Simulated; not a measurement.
Take EuO in the rock salt structure (space group Fm-3m, No. 225; a = 5.0616 Å; ferromagnetic) as the base. Axes: x, y, z lie along the cube axes.

Calculations: PBE (PAW, no SOC).

Before the change:

| Quantity | Result |
|---|---|
| Shortest interatomic distance | 2.531 Å |

The change: a free-standing slab of 4 layers (8 atoms, 2 a layer) is cut normal to the z axis, with 15 Å of vacuum and the in-plane cell held at bulk.

Question: What does the calculation give for the excess energy per area of both faces after the change?

Answer: The excess energy per area of both faces (slab less bulk energy over the cell's area: twice a surface energy) comes out as 1.1 J/m² (uncertain by up to 0.1 J/m²).

Question: How does this affect the shortest interatomic distance?

Answer: The shortest interatomic distance shrinks by 0.115 Å (2.531 Å → 2.416 Å).

Question: What happens to the change of the spacing d23 from its bulk value of 2.531 Å?

Answer: The change of the spacing d23 from its bulk value of 2.531 Å amounts to +2.9 %.

Question: What happens to the change of the spacing d12 from its bulk value of 2.531 Å?

Answer: The change of the spacing d12 from its bulk value of 2.531 Å amounts to -3.8 %.

Other magnetic orders, which the real material may have, were not ruled out. The state of the 4f shell was not checked for lower solutions. Slab and bulk use different k-meshes, which limits the precision of the excess energy. Stability against distortions was not tested. No Hubbard U is applied, and correlation can decide whether such a compound is a metal.
